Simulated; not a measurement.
**Several settings converged on TiCo (Pm-3m, 2 atoms in the cell)**

```xyz
2
Lattice="2.9810 0.0000 0.0000 0.0000 2.9810 0.0000 0.0000 0.0000 2.9810" Properties=species:S:1:pos:R:3 pbc="T T T"
Ti     0.0000     0.0000     0.0000
Co     1.4905     1.4905     1.4905
```

Base method: LDA (PW92), default PAW files made with PBE (plane waves).

Base settings: basis.ecutwfc = 420 eV; kpoints.mp_grid.grid = 11 11 11; hamiltonian.xc = lda; hamiltonian.pseudopotentials = {kind: paw} (the program's default PAW files); scf.occupations.method = fermi_dirac; scf.occupations.width = 0.1 eV.

Core times come from one kind of shared machine, to one figure; runs under 30 s give none.

**Zone-centre phonons against the cutoff**

In this ladder: phonons.method = dfpt.

The mesh stays at the base's, so the ladder's end is converged at best in this setting alone.

Frequencies are those of the unrelaxed cell, without the LO-TO term of polar crystals. The 0.0 at 210 eV means that no optical mode came out with a real frequency above zero: an artefact of the far too low cutoff, not an instability of the crystal.

Only quantities that move along the ladder and can be compared are tabulated.

| basis.ecutwfc | highest zone-centre frequency (cm⁻¹) |
|---|---|
| 210 eV | 0.0 |
| 250 eV | 226.2 |
| 295 eV | 210.0 |
| 355 eV | 181.2 |
| 420 eV | 184.9 |
| 505 eV | 185.0 |
| 630 eV | 185.0 |

Coarsest basis.ecutwfc that holds the highest zone-centre frequency within 5 cm⁻¹ of the last step, with all finer ones: 355 eV; the step before is off by 25 cm⁻¹.

**The q mesh of the phonons**

In this ladder: kpoints.mp_grid.grid = 12 12 12; phonons.method = dfpt.

Only quantities that move along the ladder and can be compared are tabulated.

Thermal sums run over frequencies interpolated from this q mesh.

```csv
phonons.qmesh,zero-point energy (meV/atom),vibrational free energy at 300 K (meV/atom),core time / last (rough)
1 1 1,23.88,-38.40,–
2 2 2,28.35,-29.19,0.2
3 3 3,27.27,-32.99,0.4
4 4 4,26.95,-35.02,1
```

Coarsest phonons.qmesh that holds the vibrational free energy at 300 K within 1 meV/atom: not settled: the last two steps still differ by 2.0 meV/atom, over half the tolerance, so the ladder does not show it.

Coarsest phonons.qmesh that holds the zero-point energy within 1 meV/atom of the last step, with all finer ones: 3 3 3, at about 0.4 of the last step's time; the step before is off by 1.4 meV/atom.

On the base run: the starting cell has typed, rounded lattice constants, without a prior relaxation at this level. Its lattice was rescaled by up to half a per cent. Spin polarisation is off. In the base run, with a pressure of about -14 GPa the cell is away from its equilibrium volume at this level.

Keys are those of the program.
